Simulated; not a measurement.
Consider ZnS in the zinc blende structure (space group F-43m, No. 216; a = 5.443 Å). Axes: x, y, z lie along the cube axes.

Calculations: Kohn–Sham DFT with the PBE functional, run with PAW and 420 eV plane waves, no spin-orbit coupling.

Base values:

```
Item                                 Value
---------------------  -------------------
Valence-band top at Γ  0.00, 0.00, 0.00 eV
```

Now apply this change: biaxial strain +0.83 %, plane normal [111], relaxed out of plane (Cartesian); in-plane vectors clamped, the third vector and the atoms free.

Problem. What happens to the ratio −ε⊥/ε∥, energy relative to the base and valence-band top at Γ?

Solution. The ratio −ε⊥/ε∥ amounts to 0.58; the energy grows by 1.2 meV/atom; the valence-band top at Γ (three highest levels, from the VBM) changes from 0.00, 0.00, 0.00 eV to 0.00, -0.06, -0.06 eV.

The levels and masses belong to the bands next to the band gap. Whether these cells are dynamically stable was not tested.
